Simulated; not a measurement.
# A 2x2 cell of the 1x1 (0001) surface of hexagonal WC (cut with top plane W), relaxed from a rattled start

Host crystal: hexagonal WC, a metal or without a clear band gap (PBE).

The numbers are results of PBE (plane waves to 420 eV, PAW), not measurements.

Slab: 28 atoms, 8.5 Å thick at the start (thin: gaps and levels are the slab's own); k 6x6x1, smearing 0.1 eV, dipole-corrected; 12 atoms held, the rest relaxed; no spin, no spin-orbit, no U.

The work function of the top face is 4.90 eV. The energy gained against the symmetric clean supercell is 0.000 eV and the cost comes out as very roughly 13 core-minutes.
